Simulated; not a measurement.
Cubic perovskite CsSrF3 was calculated with PBEsol (plane waves, PAW).

Input file:

Input:
```yaml
crystal:
  lattice:
    - [4.6734098096, 0.0, 0.0]
    - [0.0, 4.6734098096, 0.0]
    - [0.0, 0.0, 4.6734098096]
  atoms:
    - { symbol: Cs, position: [0.0, 0.0, 0.0] }
    - { symbol: Sr, position: [0.5, 0.5, 0.5] }
    - { symbol: F, position: [0.5, 0.0, 0.5] }
    - { symbol: F, position: [0.0, 0.5, 0.5] }
    - { symbol: F, position: [0.5, 0.5, 0.0] }
basis:
  ecutwfc: 520
  ecutrho_ratio: 4
  xc_grid: 2
kpoints:
  mp_grid: { grid: [8, 8, 8] }
hamiltonian:
  xc: pbesol
  dispersion: none
  pseudopotentials: { kind: paw }
scf:
  occupations: { method: fermi_dirac, width: 0.01 }
  convergence: { dr2_threshold: 0.0000000005 }
output:
  forces: true
  stress: true
  eigenvalues: true
```

Output (set-up and result lines):

```
Crystal: 5 atoms, lattice volume = 102.071 Å³
Basis set: ecut = 520 eV, 2777 PW (Γ), exchange–correlation on 72×72×72 points (8 copies of the dense FFT grid, shifted against one another)
Bands: 25, of which v1, the nominal top of the filled ones, is band 20 counted from 1 (19 counted from 0)
Symmetry: 48 space group operations
Space group: Pm-3m (ITA 221), of the structure as read, at distance tolerance 4.7e-5 Å
k-points: 35 of 512
Functional: x = pbesol(κ = 0.804, μ = 0.12345679012345678), c = pbesol(β = 0.046)
SCF iter   1: F=—  HF=-11488.038208 eV  |F-HF|=—  |Δ(HF+E_count)|=         —  Δρ=1.09e-2  dr2=8.03e-2
SCF iter   2: F=—  HF=-11488.018787 eV  |F-HF|=—  |Δ(HF+E_count)|=   1.94e-2  Δρ=3.07e-3  dr2=3.81e-3
  ...
SCF iter   6: F=—  HF=-11488.018156 eV  |F-HF|=—  |Δ(HF+E_count)|=   6.06e-6  Δρ=1.18e-5  dr2=8.68e-8
SCF iter   7: F=-11488.018156 eV  HF=-11488.018156 eV  |F-HF|=1.82e-11  |Δ(HF+E_count)|=   3.53e-9  Δρ=8.31e-7  dr2=3.75e-10
SCF 1 converged in 7 iterations: F = -11488.018156 eV  dr2 = 3.75e-10
SCF converged after 7 iterations
Free energy (F): -11488.018156 eV
Internal energy: -11488.018156 eV  (E = F + TS)
E sigma→0 (E₀):  -11488.018156 eV
Fermi energy:    5.829202 eV
--- Forces (eV/Å), atoms counted from 1 ---
  atom   1  Cs    -0.00000000     0.00000000     0.00000000
  atom   2  Sr     0.00000000     0.00000000     0.00000000
  atom   3  F     -0.00000000    -0.00000000    -0.00000000
  atom   4  F      0.00000000    -0.00000000     0.00000000
  atom   5  F     -0.00000000     0.00000000     0.00000000
--- Stress (GPa, compression-positive) ---
        1.968182      -0.000000       0.000000
        0.000000       1.968182       0.000000
        0.000000       0.000000       1.968182
  P = ⅓ Tr σ = 1.9682 GPa (19.682 kbar)
```

The cell is one volume of an energy–volume scan, off the minimum.

The PAW data were made under PBE.

Note: this is a single point, with no relaxation. The forces vanish by symmetry, so they don't show whether the cubic structure is stable against distortion.

Cost on a shared machine: about 5 core-seconds (a rough figure).
